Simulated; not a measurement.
Start of a relaxation of hexagonal La2O3 strained to diamond (strained as in a stack):

```yaml
crystal:
  lattice:
    - [3.85771, 0.00000, 0.00000]
    - [-1.92886, 3.34088, 0.00000]
    - [0.00000, 0.00000, 6.25262]
  atoms:
    - { symbol: La, position: [0.33333, 0.66667, 0.24737] }
    - { symbol: La, position: [0.66667, 0.33333, 0.75263] }
    - { symbol: O, position: [0.00000, 0.00000, 0.00000] }
    - { symbol: O, position: [0.33333, 0.66667, 0.64531] }
    - { symbol: O, position: [0.66667, 0.33333, 0.35469] }
```

All values below come from PBE (plane waves to 420 eV, PAW). Spin–orbit coupling is left out. Its k-point mesh 8×8×5, Fermi–Dirac width 0.01 eV.

Held fixed: cell quantities a, b, gamma; free forces relaxed under 0.02 eV/Å.

### Question
What does it relax into, and how much energy is released?

### Answer
The energy falls by 0.011 eV, and the end has space group P-3m1, which the start had and the run cannot lower.

```yaml
crystal:
  lattice:
    - [3.85771, 0.00000, 0.00000]
    - [-1.92886, 3.34088, 0.00000]
    - [0.00000, 0.00000, 6.34365]
  atoms:
    - { symbol: La, position: [0.33333, 0.66667, 0.24719] }
    - { symbol: La, position: [0.66667, 0.33333, 0.75281] }
    - { symbol: O, position: [0.00000, 0.00000, 0.00000] }
    - { symbol: O, position: [0.33333, 0.66667, 0.64274] }
    - { symbol: O, position: [0.66667, 0.33333, 0.35726] }
```
